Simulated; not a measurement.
The parent structure is V3Si in the A15 (Cr3Si type) structure (space group Pm-3n, No. 223; a = 4.701 Å). Axes: x, y, z lie along the cube axes.

Computed with Kohn–Sham DFT with the PBE functional, run with PAW and 420 eV plane waves, without spin-orbit coupling.

Before the change:

The pressure is 0.0 GPa.

Now apply this change: uniaxial strain ε_zz = −3.67 %, all other strain components held at zero; the atoms relax in the strained cell.

Q: Estimate the effect on the energy relative to the base and pressure.

A: The energy increases by 16 meV/atom; the pressure (mean of the normal stresses, compression positive) goes from zero to 8.0 GPa.

Without a gap, meshes like the base's 10×10×10 leave anisotropic stresses uncertain by several tenths of a GPa, and small strain energies with them. No phonon test of stability was made. Seeded moments were not kept for the base. The final runs are not spin-polarised.
